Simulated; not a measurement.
Amorphous silicon nitride (Si36N48), 84 atoms at 2.89 g/cm³, one PBE-relaxed geometry, zone centre. Methods: PBE, scalar-relativistic without spin-orbit coupling; r2SCAN, scalar-relativistic without spin-orbit coupling. Plane waves to 420 eV (r2SCAN 500 eV). At PBE the levels at the filled edge of the gap are localised (band-tail or defect states), and the nearest spread-out levels lie 3.0 eV apart at the zone centre. The higher rungs were started with moments on some atoms, which died out.

The cell was made by melting and quenching with the CHGNet potential and then relaxed with DFT. N atoms were pushed apart under 1.9 Å during the dynamics, to hinder bonds among them. The hot cell started wider than the set density and was brought back towards it in steps. It is the lowest in DFT energy of 2 quenches. It is a model cell: composition and starting density were chosen by hand, and all elements were melted together. No dispersion term was used. Its density started from a set value of 2.89 and ended at 2.89 g/cm³. Cooling (nominally 300 K/ps over its main leg) ran many orders faster than in experiment, which tends to leave more defects and strain. A cell of this size samples the disorder only roughly. The volume was held where the preparation left it, at a PBE pressure of -0.6 GPa (tension). Stress components on the final sampling reach 5.1 GPa.

The relaxation ran on the zone centre alone. At PBE the level gap is 2.45 eV on a 2×2×2 Γ-centred mesh, and the spacing at the zone centre alone 2.47 eV.

### Question
What zone-centre spacing does r2SCAN give, roughly?

### Answer
2.90 eV (+0.43 eV against PBE).

The highest filled and the lowest empty state spread over these numbers of atoms (participation numbers): PBE: 3.0 and 23.3; r2SCAN: 2.9 and 23.9.
